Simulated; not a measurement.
rock-salt TaN (0 0 1) on polar orthorhombic HfO2 (1 0 0), 2 Si on Ta sites at each interface (film strained to the substrate, faces as cut)

A periodic stack without vacuum, rock-salt TaN (0 0 1) on polar orthorhombic HfO2 (1 0 0), 2 Si on Ta sites at each interface (film strained to the substrate, faces as cut): substrate slab Hf24O48, film N30Ta26Si4, surface cells [[-1, 1], [-1, -1]] and [[-3, -1], [-1, -2]], film strained by +2.6 and +3.3 %, faces Hf/Hf and NTa/NTa as cut (like faces can put a slab off its formula).

The start was prepared with a machine-learned potential, and the result is one local minimum, with the in-plane cell held and forces under 0.04 eV/Å; the film can end far from its bulk form.

Method: PBE (plane waves to 420 eV, PAW). No spin–orbit coupling; the runs are not spin-polarised; PBE gaps are too small against experiment. Its k-point mesh 4×4×1, Fermi–Dirac width 0.05 eV.

The interface area comes out as 51.7 Å². The period is 30.74 Å, the gaps between the outermost planes at the two interfaces comes out as 1.29 and 1.53 Å and the Hf–Ta contacts across the interfaces within 1.22 times the sum of covalent radii is 17, mean 3.61 Å. The Hf–N contacts across the interfaces within 1.22 times the sum of covalent radii is 6, mean 2.32 Å. The Hf–Si contacts across the interfaces within 1.22 times the sum of covalent radii is 4, mean 2.92 Å and the O–Ta contacts across the interfaces within 1.22 times the sum of covalent radii comes out as 3, mean 2.04 Å.

```xyz
132
Lattice="7.1915 0.0000 0.0020 -0.0455 7.1914 0.0144 -0.6016 1.8621 30.7419" Properties=species:S:1:pos:R:3 pbc="T T T"
Hf     1.8791     7.1983     3.4860
Hf     5.3410     3.3550     3.7020
Hf     3.4632     5.2429     5.7129
Hf    -0.0081     1.5725     5.8102
Hf     5.5547     6.8997     2.9741
Hf     1.7911     3.3105     2.8255
Hf     3.6473     1.5104     0.9319
Hf     7.1022     5.0781     0.9530
O      0.3194     6.8090     5.1577
O      3.9213     3.2355     5.2794
O      2.2245     5.0660     3.8832
O      5.8038     1.3802     4.0403
O      5.7279     1.4625     0.7969
O      1.6615     4.0133     0.7727
O      3.8460     3.0794     2.3358
O      0.2825     6.5020     2.3111
O      3.6827     7.2537     2.4275
O      6.9415     3.7123     2.4893
O      1.8017     1.4367     1.7717
O      5.2247     5.7475     0.9798
O      1.4992     1.8813     4.2552
O      5.0858     5.3743     4.1052
O      3.2065     7.2232     5.1842
O     -0.4030     3.5328     5.2732
Hf     1.7696     6.8423     9.2574
Hf     5.3894     3.2111     9.2397
Hf     3.8103     5.1529    11.4868
Hf     0.2156     1.5753    11.4915
Hf     5.2455     6.8963     8.6663
Hf     1.6446     3.3266     8.6941
Hf     3.5419     1.6056     6.4912
Hf    -0.0894     5.1979     6.4252
O      0.5389     6.7393    11.0280
O      4.1990     3.1268    11.0180
O      2.1752     4.9004     9.9049
O      5.7849     1.2654     9.9385
O      5.5387     1.2547     7.0195
O      1.9136     4.8212     6.9465
O      3.6696     2.9464     8.1765
O      0.0722     6.5493     8.1260
O      3.3268     7.2173     7.9701
O     -0.2506     3.6657     7.9682
O      1.5718     1.8894     7.0054
O      5.1268     5.5530     6.8804
O      1.5238     1.6010     9.7322
O      5.1039     5.1794     9.7093
O      3.5210     7.0366    10.6369
O     -0.0249     3.4608    10.5993
Hf     2.2887     6.3318    14.7864
Hf     5.8367     2.5052    14.6107
Hf     4.1634     4.5304    16.7529
Hf     0.6995     1.2617    16.7159
Hf     5.5757     6.3187    14.3036
Hf     1.9531     2.9302    14.1744
Hf     3.9678     1.3564    11.9921
Hf     0.3569     4.9721    11.9764
O      1.6680     6.6322    16.8513
O      4.2990     2.4199    16.6172
O      2.5750     4.3853    15.4645
O      6.3318     0.6901    15.5442
O      5.8756     0.9495    12.8474
O      2.2515     4.5042    12.6763
O      3.9878     2.4990    13.7828
O      0.4417     5.9852    13.9241
O      3.6796     6.6623    13.2914
O      0.0581     3.0691    13.1977
O      2.0024     1.6008    12.4174
O      5.5918     5.2133    12.4632
O      1.9936     1.1279    15.0970
O      5.5062     4.4310    15.1551
O      4.1697     6.3800    15.8779
O      0.4284     2.9946    15.8101
N      6.8628     7.9495    21.0307
N      3.5760     2.5217    20.9421
N      5.3449     5.5995    20.8227
N      2.4988     6.8321    20.9842
N      1.0843     3.7688    20.9351
N      5.9062     4.2778    18.1389
N      2.9876     4.6784    18.7996
N      4.2539     7.4253    18.6265
N      2.1507     1.8674    18.4684
N      0.5749     5.8331    19.0148
N     -0.5074     8.1868    25.2351
N      3.8670     2.5285    25.3723
N      5.2269     5.4613    25.1923
N      2.3239     6.6263    25.2274
N      1.1299     3.8481    25.2468
N      5.9555     3.1786    22.1368
N      3.1325     4.6536    23.0891
N      4.6695     7.4488    23.0831
N      1.6880     1.8192    23.0515
N      0.3061     6.1496    23.2368
N     -0.3022     7.8152    29.7147
N      3.1437     1.9581    29.9723
N      5.6200     5.5722    29.7622
N      2.6847     6.4861    29.3526
N      0.0860     3.6399    29.6538
N      6.0388     3.0707    27.2144
N      3.3389     4.6340    27.4168
N      4.6888     7.3969    27.4369
N      1.7615     9.0506    27.4722
N      0.5079     6.1080    27.4113
Ta     5.1722     3.4888    20.0228
Ta     2.9286     4.7285    20.8995
Ta     4.5185     7.7741    20.9295
Ta     1.6917     1.6652    20.7288
Ta     0.3882     5.9064    21.0862
Si     6.5449     8.7239    19.3248
Si     3.9947     1.9425    18.1775
Ta     5.8162     6.1217    18.9044
Ta     2.2760     6.8373    18.7432
Ta     0.8233     3.7446    18.8476
Ta     6.0075     3.2375    25.1122
Ta     3.3503     4.5336    25.2107
Ta     4.3600     7.6466    25.2270
Ta     1.7033     8.8332    25.3008
Ta     0.1442     5.8481    25.3058
Ta    -0.5743     8.4862    23.0765
Ta     4.0466     2.5086    23.0647
Ta     5.4117     5.1803    22.9571
Ta     2.5021     6.9852    23.1689
Ta     0.7544     3.8570    23.0236
Si     5.4751     3.7758    29.9636
Si     3.0270     4.7152    29.2067
Ta     4.3834     7.5488    29.6870
Ta     1.1582     9.2154    29.4660
Ta     0.5938     5.6908    29.4957
Ta    -0.4622     8.1861    27.4387
Ta     4.0937     2.4060    27.8703
Ta     5.5499     5.3196    27.4427
Ta     2.5411     7.0122    27.2954
Ta     0.8219     3.8988    27.4291
```
